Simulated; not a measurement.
Take ZnGeP₂ in the chalcopyrite structure (space group I-42d, No. 122; a = 5.424 Å, c = 10.710 Å) as the base.

Structures relaxed with PBEsol (PAW, no spin-orbit coupling).

Base:

Simulated powder pattern, Mo Kα, λ = 0.71073 Å (kinematic, ideal powder, no thermal factors, no anomalous dispersion; the 8 strongest lines at most, above 2 %, up to 2θ = 40°):

```json
[
 {"2θ (°)": "13.09", "I/Imax (%)": "100", "hkl": "(112)"},
 {"2θ (°)": "15.06", "I/Imax (%)": "10.0", "hkl": "(200)"},
 {"2θ (°)": "21.36", "I/Imax (%)": "23", "hkl": "(220)"},
 {"2θ (°)": "21.50", "I/Imax (%)": "44", "hkl": "(204)"},
 {"2θ (°)": "25.13", "I/Imax (%)": "33", "hkl": "(312)"},
 {"2θ (°)": "25.37", "I/Imax (%)": "16", "hkl": "(116)"},
 {"2θ (°)": "33.40", "I/Imax (%)": "13", "hkl": "(316)"},
 {"2θ (°)": "37.53", "I/Imax (%)": "15", "hkl": "(424)"}
]
```

After one change:

Simulated powder pattern, Mo Kα, λ = 0.71073 Å (kinematic, ideal powder, no thermal factors, no anomalous dispersion; the 8 strongest lines at most, above 2 %, up to 2θ = 40°):

| 2θ (°) | I/Imax (%) |
|---|---|
| 12.71 | 100 |
| 14.62 | 9.9 |
| 20.73 | 23 |
| 20.86 | 45 |
| 24.39 | 34 |
| 24.62 | 16 |
| 32.40 | 14 |
| 36.39 | 16 |

Problem. Name the change that was made.
A. isotropic strain +2.25 %
B. isotropic strain +0.75 %
C. isotropic strain +3.00 %

Solution. C, isotropic strain +3.00 %. Its volume per atom is 21.52 Å³ against 19.69 Å³, and its space group is I-42d (No. 122).

Stability against distortions was not tested.
